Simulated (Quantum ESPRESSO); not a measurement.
## Relaxation of cell and atoms of HfSiO4 (I4_1/amd, 12 atoms in the cell) at several settings

```
HfSiO4
1.0
    3.32257    -3.32257     3.02400
    3.32257     3.32257     3.02400
   -3.32257    -3.32257     3.02400
Hf Si O
2 2 8
Direct
  0.00000   0.00000   0.00000
  0.50000   0.25000   0.75000
  0.50000   0.75000   0.25000
  0.00000   0.50000   0.50000
  0.18511   0.31920   0.13409
  0.31489   0.75431   0.06920
  0.81489   0.31920   0.50431
  0.68511   0.38409   0.06920
  0.31489   0.93080   0.61591
  0.81489   0.86591   0.68080
  0.68511   0.93080   0.24569
  0.18511   0.49569   0.68080
```

Base: LDA (PZ), GBRV 1.5 ultrasoft (LDA) pseudopotentials (Quantum ESPRESSO). Its settings: ecutwfc = 40 Ry; ecutrho = 320 Ry; occupations = smearing; smearing = gauss; degauss = 0.0036749 Ry; potentials = {Hf: hf_lda_v1.uspp.F.UPF, Si: si_lda_v1.uspp.F.UPF, O: o_lda_v1.2.uspp.F.UPF}; K_POINTS = automatic 3 3 3 0 0 0; conv_thr = 1e-11 Ry; mixing_beta = 0.4. Starting volume 11.13 Å³ per atom.

Each line gives the change from the base single point and the result. The plane-wave set is kept fixed while the cell relaxes and is rebuilt for the final cell, where the pressure and energy are taken. The energy differences hold the change of cutoff as well as the relaxation:

- calculation: scf → vc-relax; tprnfor: true → default; tstress: true → default; ecutwfc: 40 Ry → 56 Ry; ecutrho: 320 Ry → 448 Ry: pressure -0.07 GPa; largest force (vector length) 0.025 eV/Å; final cell a = 5.476 Å, b = 5.476 Å, c = 5.476 Å, α = 114.60°, β = 73.03°, γ = 73.03°; final volume per atom 10.47 Å³; relaxation steps 3; free energy against the base single point -38.7 meV/atom.
- calculation: scf → vc-relax; tprnfor: true → default; tstress: true → default; ecutwfc: 40 Ry → 24 Ry; ecutrho: 320 Ry → 192 Ry: pressure -25.89 GPa; largest force (vector length) 0.062 eV/Å; final cell a = 5.311 Å, b = 5.311 Å, c = 5.311 Å, α = 114.21°, β = 72.84°, γ = 72.84°; final volume per atom 9.56 Å³; relaxation steps 6; free energy against the base single point 701.8 meV/atom. This cutoff is far too low: the large remaining pressure, the too small cell and the rise in energy are artefacts of the incomplete basis, not properties of HfSiO4.

The starting cell comes from a database of computed structures (which also holds hypothetical and non-ambient phases and stackings), without a prior relaxation at this level. Its lattice was rescaled by a random factor within 2.5 % of one.
